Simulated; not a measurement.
System: L1₂ (Cu3Au-type) Pt₃Co. Method: r²SCAN0 (PAW).

Numerical settings: plane-wave cutoff 520 eV, 8×8×8 k mesh, Fermi–Dirac smearing 0.05 eV, spin-polarised with parallel moments, scalar-relativistic PAW data made under PBE.

Cell (relaxed at this level):

```xyz
4
Lattice="3.8784 0.0000 0.0000 0.0000 3.8784 0.0000 0.0000 0.0000 3.8784" Properties=species:S:1:pos:R:3 pbc="T T T"
Co     0.0000     0.0000     0.0000
Pt     0.0000     1.9392     1.9392
Pt     1.9392     0.0000     1.9392
Pt     1.9392     1.9392     0.0000
```
Starting moments (μB, in the order of the record's atoms Co Pt Pt Pt): 2.0 0.0 0.0 0.0.

### Question
Give the computed bulk modulus and magnetic moment (largest site, within a sphere).

### Answer

bulk modulus: 242 GPa
magnetic moment (largest site, within a sphere): 2.56 μB

Moments are spin moments.

Spin–orbit coupling is not included.

Computed values are for the static lattice.

The result took around 5 core-hours (rough).
